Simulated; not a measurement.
A zone-centre phonon calculation of Mg in the double-hcp stacking (P6_3/mmc, 4 atoms in the cell; not the ordinary hcp phase, which has the same space group and 2 atoms in the cell) with the program.

Method of the run: LDA (PW92), PAW files made with PBE (plane waves).

```
Mg
1.0
    3.15713     0.00000     0.00000
   -1.57857     2.73416     0.00000
    0.00000     0.00000    10.25488
Mg
4
Direct
  0.00000   0.00000   0.00000
  0.00000   0.00000   0.50000
  0.33333   0.66667   0.25000
  0.66667   0.33333   0.75000
```

Reference input (self-consistent single point, DFT, PBE, plane waves, PAW files): basis.ecutwfc = 420 eV; kpoints.mp_grid.grid = 8 8 3; hamiltonian.xc = pbe; hamiltonian.pseudopotentials = {kind: paw} (an earlier, softer set of the program's PAW files); scf.occupations.method = gaussian; scf.occupations.width = 0.136 eV. This run's input differs from it in these lines:

Input:
```diff
@@ -17,3 +17,3 @@
 hamiltonian:
-  xc: pbe
+  xc: lda
   pseudopotentials:
@@ -25,6 +25,4 @@
     width: 0.136
-output:
-  forces: true
-  eigenvalues: true
-  stress: true
+phonons:
+  method: dfpt
```

The program printed (abridged):

```
SCF iter   1: F=—  HF=-7606.546843 eV  |F-HF|=—  |Δ(HF+E_count)|=         —  Δρ=1.45e-2  dr2=2.09e-1  ethr=3.10e-3  ⟨swp⟩=5.2  Hψ=6047  notcnv=0
all-band conjugate gradients solve this SCF's bands
preconditioner: auto → Kerker (q_TF=auto, 2.390 Å⁻¹)
SCF iter   2: F=—  HF=-7606.490206 eV  |F-HF|=—  |Δ(HF+E_count)|=   5.66e-2  Δρ=9.06e-3  dr2=9.56e-2  ethr=5.22e-4  ⟨swp⟩=1.1  Hψ=1843  notcnv=0
   [... lines left out ...]
SCF iter   7: F=—  HF=-7606.451190 eV  |F-HF|=—  |Δ(HF+E_count)|=   8.55e-8  Δρ=2.11e-6  dr2=3.70e-9  ethr=4.99e-10  ⟨swp⟩=2.0  Hψ=2399  notcnv=0
SCF iter   8: F=—  HF=-7606.451190 eV  |F-HF|=—  |Δ(HF+E_count)|=  3.13e-10  Δρ=5.85e-7  dr2=1.92e-10  ethr=9.26e-12  ⟨swp⟩=2.0  Hψ=2390  notcnv=0
SCF iter   9: F=—  HF=-7606.451190 eV  |F-HF|=—  |Δ(HF+E_count)|=  7.91e-11  Δρ=1.80e-7  dr2=3.33e-11  ethr=1.00e-12  ⟨swp⟩=5.4  Hψ=6305  notcnv=0
SCF iter  10: F=-7606.451190 eV  HF=-7606.451190 eV  |F-HF|=1.82e-12  |Δ(HF+E_count)|=  8.19e-12  Δρ=5.77e-8  dr2=2.60e-12  ethr=1.00e-12  ⟨swp⟩=5.0  Hψ=5290  notcnv=0
SCF 1 converged in 10 iterations: F = -7606.451190 eV  dr2 = 2.60e-12
DFPT response loops at Γ: preconditioner auto → Kerker (q_TF=auto, 2.390 Å⁻¹) (partly filled bands, converged f_vac=0.000) …
Free energy (F): -7606.451190 eV
Internal energy: -7606.439590 eV  (E = F + TS)
E sigma→0 (E₀):  -7606.445390 eV
Entropy (-TS):   -0.011601 eV (-2.900 meV/atom)
Fermi energy:    5.760058 eV
--- Phonons (Γ-DFPT): 4 representative perturbations + reference, on 57 of 192 k-points (Σ response iterations 13) ---
  k mesh reduced under 2 symmetry operations, with k and −k counted as one. Each operation leaves every solved perturbation unchanged …
  ASR residual: 3.890e-5 → 0.000e0 eV/Å²; symmetrization residual: 1.464e-6 eV/Å²
  ASR residual per site (eV/Å²): 3.89e-5 3.89e-5 2.58e-5 2.58e-5
  Γ frequencies (cm⁻¹): 0.00 0.00 0.00 85.73 85.73 93.81 93.81 125.72 125.72 175.61 178.09 229.85
  non-analytic LO–TO correction: not included (Born effective charges unavailable; polar crystals: no LO–TO splitting at Γ)
```

The run converged in 10 iterations. 

Summary of the result:
| Property | Value |
|---|---|
| Free energy E − TS (on the zero of these files) | -7606.4512 eV |
| Fermi level (on the code's own zero) | 5.76 eV |
| Zone-centre frequencies (cm⁻¹; negative means imaginary) | 0, 0, 0, 86, 86, 94, 94, 126, 126, 176, 178, 230 |

The starting cell comes from a database of computed structures (which also holds hypothetical and non-ambient phases and stackings), without a prior relaxation at this level. Its lattice was rescaled by a random factor within 2.5 % of one.

Cost on one core of a shared machine: roughly 80 s.
